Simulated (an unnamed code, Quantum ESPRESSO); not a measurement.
# ZrN (Fm-3m, 2 atoms in the cell) computed with different codes at matched settings

Self-consistent single point.

```yaml
crystal:
  lattice:
    - [0.00000, 2.33992, 2.33992]
    - [2.33992, 0.00000, 2.33992]
    - [2.33992, 2.33992, 0.00000]
  atoms:
    - { symbol: Zr, position: [0.50000, 0.50000, 0.50000] }
    - { symbol: N, position: [0.00000, 0.00000, 0.00000] }
```

Shared settings, as the unnamed code writes them: kpoints.mp_grid.grid = 8 8 8; magnetization.spin_orbit = true; scf.occupations.method = fermi_dirac; scf.occupations.width = 0.05 eV. Potentials and cutoffs stand in the table.

| code | model | pressure (GPa) | cutoff |
|---|---|---|---|
| unnamed code | PBE with spin-orbit coupling, default PAW files | -12.35 | default |
| Quantum ESPRESSO | PBE, spin-orbit coupling, PseudoDojo fully relativistic norm-conserving (PBE) pseudopotentials | -11.69 | 85 Ry |

The spread over the programs that give each value: pressure within 0.66 GPa.

The unnamed code's pressure is given at a fixed set of plane waves, as the other plane-wave codes print theirs; with its correction for the finite basis it is -12.00 GPa (the shift of 0.35 GPa shows how far the cutoff is from converged).

The starting cell comes from a database of computed structures (which also holds hypothetical and non-ambient phases and stackings), without a prior relaxation at this level. Its lattice was rescaled by a random factor within 2.5 % of one.

Left out of this page: ABINIT (failed or unconverged); Elk, FLEUR and SIESTA (not drawn, or without a comparable value).

Keys are those of the unnamed code.
